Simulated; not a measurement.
Consider a 16-atom cell of (In,Tl)Sb started in the zinc blende structure, site fractions In 0.500, Tl 0.500, short-range order -0.33 among the nearest mixed sites of the first mixed sublattice (0 is random, a negative value favours unlike neighbours), space group P-4m2 at the end, an ordered arrangement that its symmetry holds. Its start:

```
CELL_PARAMETERS angstrom
      0.00000     6.71385     6.71385
      6.73241     0.00000     6.71385
      6.73241     6.71385     0.00000
ATOMIC_POSITIONS crystal
  Tl 0.00000 0.00000 0.00000
  In 0.00000 0.00000 0.50000
  In 0.00000 0.50000 0.00000
  Tl 0.00000 0.50000 0.50000
  Tl 0.50000 0.00000 0.00000
  In 0.50000 0.00000 0.50000
  In 0.50000 0.50000 0.00000
  Tl 0.50000 0.50000 0.50000
  Sb 0.11813 0.13187 0.13187
  Sb 0.13187 0.11813 0.61813
  Sb 0.13187 0.61813 0.11813
  Sb 0.11813 0.63187 0.63187
  Sb 0.61813 0.13187 0.13187
  Sb 0.63187 0.11813 0.61813
  Sb 0.63187 0.61813 0.11813
  Sb 0.61813 0.63187 0.63187
```

Level of theory: PBE (plane waves to 420 eV, PAW). Spin–orbit coupling is left out; with elements this heavy it can move edges by tenths of an eV. Its k-point mesh 4×4×4, Fermi–Dirac width 0.01 eV.

Problem. Predict the alloy's volume and bond lengths.

Solution. 
```
Item                                                                                              Value
---------------------------------------------------------  --------------------------------------------
volume per atom                                                                                37.90 Å³
Sb–Tl bonds (within 1.22 times the sum of covalent radii)  2.934 Å on average, from 2.934 to 2.934 (16)
In–Sb bonds (within 1.22 times the sum of covalent radii)  2.885 Å on average, from 2.885 to 2.885 (16)
```
